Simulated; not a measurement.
# Thickness series in GaAs

Take GaAs in the zinc blende structure (space group F-43m, No. 216) as the base.

```
CELL_PARAMETERS angstrom
      0.00000     2.83278     2.83278
      2.83278     0.00000     2.83278
      2.83278     2.83278     0.00000
ATOMIC_POSITIONS crystal
  As 0.75000 0.75000 0.75000
  Ga 0.00000 0.00000 0.00000
```

Cartesian axes are those of the cell as printed.

Free-standing slabs (2 atom(s) a layer) normal to [110] with 15 Å of vacuum; in-plane cell held at bulk. The atoms are relaxed from the bulk cut and keep its symmetry, which holds the middle layer of slabs with an odd number of layers (and the single layer) flat; lower-symmetry relaxations were not tried.

Level of theory: r2SCAN (PAW, scalar-relativistic without spin-orbit coupling), earlier PAW set.

Notes on the quantities. excess energy per area of both faces: slab less bulk energy over the cell's area: twice a surface energy.

```tsv
change	smallest direct gap	gap character	excess energy per area of both faces	band gap
base	0.97 eV	–	–	0.97 eV
1 layer	–	–	–	zero
2 layers	2.12 eV	indirect, Γ → Γ–X (90 % along)	1.13 J/m²	1.91 eV
3 layers	1.15 eV	indirect, Γ → X	1.53 J/m²	0.52 eV
4 layers	1.68 eV	indirect, Γ → Γ–X (83 % along)	1.42 J/m²	1.31 eV
5 layers	1.46 eV	indirect, Γ → X	1.45 J/m²	1.07 eV
6 layers	1.44 eV	indirect, Γ → X	1.44 J/m²	1.23 eV
7 layers	1.35 eV	indirect, Γ → X	1.44 J/m²	1.07 eV
```

The excess energy carries the mismatch between the slab's and the bulk's meshes. No phonon test of stability was made. The final runs are not spin-polarised. A zero or small gap of GaAs can be the functional's error rather than a property of the material. Labels are those of the standard path for the cell's own space group.
